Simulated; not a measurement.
An input (PBE (plane waves to 420 eV, PAW, no SOC)):

Input:
```yaml
crystal:
  lattice:
    - [0, 2.1953317229, 2.1953317229]
    - [2.1953317229, 0, 2.1953317229]
    - [2.1953317229, 2.1953317229, 0]
  atoms:
    - { symbol: C, position: [0, 0, 0] }
    - { symbol: Ti, position: [0.5, 0.5, 0.5] }
basis: { ecutwfc: 420, ecutrho_ratio: 4, xc_grid: 2, fft_grid_basis: typed }
kpoints: { mp_grid: { grid: [23, 23, 23] } }
hamiltonian:
  xc: pbe
  dispersion: none
  pseudopotentials: { kind: paw }
scf: { occupations: { method: fermi_dirac, width: 0.1 }, convergence: { dr2_threshold: 0.0000000002 } }
relax: { f_tol: 0.005, max_steps: 50 }
output: { forces: true, stress: true }
checkpoint: { write: state.ck, write_every: 1000 }
```

**Question.** Which set-up lines will the program print for symmetry, k-points, plane waves at Γ and bands?

**Answer.** Space group Fm-3m (ITA 225) with 48 operations, k-points 364 of 12167, 411 plane waves at Γ, 12 bands.

**Question.** And the final pressure?

**Answer.** -9.16 GPa (compression positive).

No symmetry-breaking start was tried, so stability is untested. No spin polarisation for TiC.
